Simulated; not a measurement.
Electronic density of states of amorphous Si$_{24}$O$_{47}$H$_{2}$, density 2.07 g/cm³, on a 2×2×2 Γ-centred mesh with a Gaussian width of 0.1 eV; energies count from the Fermi level, whose place inside the gap is arbitrary. Cell and mesh are small, so fine structure isn't converged. Level of theory: PBE, scalar-relativistic without spin-orbit coupling (plane waves to 420 eV, PAW). Sampling: a 2×2×2 Γ-centred mesh; Fermi-Dirac width 0.02 eV; no spin polarisation. The usual formal charges leave 4 electrons over, so the level spacing at the Fermi energy parts defect or band states and needn't be the band gap. At PBE the levels at both edges of the gap are localised (band-tail or defect states), and the nearest spread-out levels lie 4.7 eV apart at the zone centre.

It comes from a melt-quench run on a machine-learned potential (CHGNet), relaxed afterwards by DFT. O atoms were pushed apart under 1.9 Å during the dynamics, to hinder bonds among them. The hot cell started wider than the set density and was brought back towards it in steps. It is the lowest in DFT energy of 2 quenches. It is a model cell: composition and starting density were chosen by hand, and all elements were melted together. No dispersion term was used. Its density started from a set value of 2.07 and ended at 2.07 g/cm³. The simulated quench (nominally 200 K/ps over its main leg) is rapid and tends to freeze in more defects than a deposited or slowly cooled glass has. A cell of this size samples the disorder only roughly. The volume was held where the preparation left it, at a PBE pressure of -2.4 GPa (tension). Stress components on the final sampling reach 4.0 GPa.

| E - EF (eV) | states/(eV atom) |
|---|---|
| -12.00 | 0.15 |
| -11.90 | 0.17 |
| -11.80 | 0.21 |
| -11.70 | 0.19 |
| -11.60 | 0.15 |
| -11.50 | 0.17 |
| -11.40 | 0.19 |
| -11.30 | 0.19 |
| -11.20 | 0.16 |
| -11.10 | 0.13 |
| -11.00 | 0.16 |
| -10.90 | 0.17 |
| -10.80 | 0.18 |
| -10.70 | 0.23 |
| -10.60 | 0.18 |
| -10.50 | 0.17 |
| -10.40 | 0.19 |
| -10.30 | 0.19 |
| -10.20 | 0.21 |
| -10.10 | 0.17 |
| -10.00 | 0.17 |
| -9.90 | 0.20 |
| -9.80 | 0.20 |
| -9.70 | 0.23 |
| -9.60 | 0.19 |
| -9.50 | 0.18 |
| -9.40 | 0.20 |
| -9.30 | 0.20 |
| -9.20 | 0.25 |
| -9.10 | 0.26 |
| -9.00 | 0.27 |
| -8.90 | 0.33 |
| -8.80 | 0.51 |
| -8.70 | 0.55 |
| -8.60 | 0.55 |
| -8.50 | 0.65 |
| -8.40 | 0.70 |
| -8.30 | 0.63 |
| -8.20 | 0.62 |
| -8.10 | 0.66 |
| -8.00 | 0.54 |
| -7.90 | 0.35 |
| -7.80 | 0.19 |
| -7.70 | 0.13 |
| -7.60 | 0.09 |
| -7.50 | 0.02 |
| -7.40 | 0.00 |
| -7.30 | 0.02 |
| -7.20 | 0.11 |
| -7.10 | 0.13 |
| -7.00 | 0.11 |
| -6.90 | 0.21 |
| -6.80 | 0.19 |
| -6.70 | 0.12 |
| -6.60 | 0.18 |
| -6.50 | 0.22 |
| -6.40 | 0.30 |
| -6.30 | 0.48 |
| -6.20 | 0.57 |
| -6.10 | 0.56 |
| -6.00 | 0.61 |
| -5.90 | 0.66 |
| -5.80 | 0.75 |
| -5.70 | 0.77 |
| -5.60 | 0.81 |
| -5.50 | 0.84 |
| -5.40 | 0.85 |
| -5.30 | 0.85 |
| -5.20 | 0.86 |
| -5.10 | 0.89 |
| -5.00 | 0.89 |
| -4.90 | 0.85 |
| -4.80 | 0.80 |
| -4.70 | 0.82 |
| -4.60 | 0.82 |
| -4.50 | 0.84 |
| -4.40 | 0.82 |
| -4.30 | 0.81 |
| -4.20 | 0.81 |
| -4.10 | 0.76 |
| -4.00 | 0.78 |
| -3.90 | 0.83 |
| -3.80 | 0.86 |
| -3.70 | 0.84 |
| -3.60 | 0.81 |
| -3.50 | 0.74 |
| -3.40 | 0.61 |
| -3.30 | 0.42 |
| -3.20 | 0.24 |
| -3.10 | 0.12 |
| -3.00 | 0.14 |
| -2.90 | 0.07 |
| -2.80 | 0.01 |
| -2.70 | 0.02 |
| -2.60 | 0.11 |
| -2.50 | 0.12 |
| -2.40 | 0.02 |
| -2.30 | 0.00 |
| -2.20 | 0.00 |
| -2.10 | 0.00 |
| -2.00 | 0.05 |
| -1.90 | 0.14 |
| -1.80 | 0.08 |
| -1.70 | 0.01 |
| -1.60 | 0.00 |
| -1.50 | 0.00 |
| -1.40 | 0.00 |
| -1.30 | 0.00 |
| -1.20 | 0.00 |
| -1.10 | 0.00 |
| -1.00 | 0.00 |
| -0.90 | 0.00 |
| -0.80 | 0.00 |
| -0.70 | 0.00 |
| -0.60 | 0.00 |
| -0.50 | 0.00 |
| -0.40 | 0.00 |
| -0.30 | 0.00 |
| -0.20 | 0.00 |
| -0.10 | 0.00 |
| 0.00 | 0.00 |
| 0.10 | 0.00 |
| 0.20 | 0.00 |
| 0.30 | 0.00 |
| 0.40 | 0.00 |
| 0.50 | 0.00 |
| 0.60 | 0.00 |
| 0.70 | 0.00 |
| 0.80 | 0.00 |
| 0.90 | 0.00 |
| 1.00 | 0.00 |
| 1.10 | 0.00 |
| 1.20 | 0.00 |
| 1.30 | 0.00 |
| 1.40 | 0.00 |
| 1.50 | 0.00 |
| 1.60 | 0.00 |
| 1.70 | 0.01 |
| 1.80 | 0.08 |
| 1.90 | 0.14 |
| 2.00 | 0.05 |
| 2.10 | 0.02 |
| 2.20 | 0.02 |
| 2.30 | 0.01 |
| 2.40 | 0.03 |
| 2.50 | 0.04 |
| 2.60 | 0.04 |
| 2.70 | 0.06 |
| 2.80 | 0.11 |
| 2.90 | 0.15 |
| 3.00 | 0.17 |
| 3.10 | 0.12 |
| 3.20 | 0.08 |
| 3.30 | 0.09 |
| 3.40 | 0.10 |
| 3.50 | 0.11 |
| 3.60 | 0.13 |
| 3.70 | 0.13 |
| 3.80 | 0.13 |
| 3.90 | 0.17 |
| 4.00 | 0.19 |
| 4.10 | 0.18 |
| 4.20 | 0.22 |
| 4.30 | 0.27 |
| 4.40 | 0.23 |
| 4.50 | 0.23 |
| 4.60 | 0.25 |
| 4.70 | 0.25 |
| 4.80 | 0.26 |
| 4.90 | 0.27 |
| 5.00 | 0.32 |
| 5.10 | 0.35 |
| 5.20 | 0.35 |
| 5.30 | 0.41 |
| 5.40 | 0.44 |
| 5.50 | 0.41 |
| 5.60 | 0.41 |

The level spacing at the Fermi energy on this mesh is 3.76 eV; the broadening fills part of it in the curve.
